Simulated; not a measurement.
Start from SnS$_{2}$ in the CdI2 type structure (space group P-3m1, No. 164; a = 3.6609 Å, c = 5.9642 Å; layered, stacked along the Cartesian z axis).

Now apply this change: an isotropic linear strain of −2.12 %, atoms relaxed at fixed cell.

The values are results of r2SCAN+rVV10 (PAW, no SOC), not measurements.

Base, band edges from the VBM (valence, conduction): K -1.31, 2.43; H -0.36, 3.40; M -0.30, 1.98; L -0.60, 1.81; A -0.24, 3.43; Γ 0.00, 2.37 eV.

Question: Give the band edges at the high-symmetry points of the new zone, measured from its valence-band maximum.

Answer: 
| point | valence edge (eV) | conduction edge (eV) |
|---|---|---|
| Γ | -0.04 | 2.69 |
| M | -0.26 | 2.13 |
| K | -1.62 | 2.27 |
| A | -0.13 | 3.92 |
| L | -0.68 | 1.84 |
| H | -0.40 | 3.53 |

The gap is 1.78 eV, indirect, K–Γ (73 % along) → L–M (33 % along).

Gaps are Kohn–Sham eigenvalue differences; semilocal functionals usually give less than the measured gap. Stability against distortions was not tested.
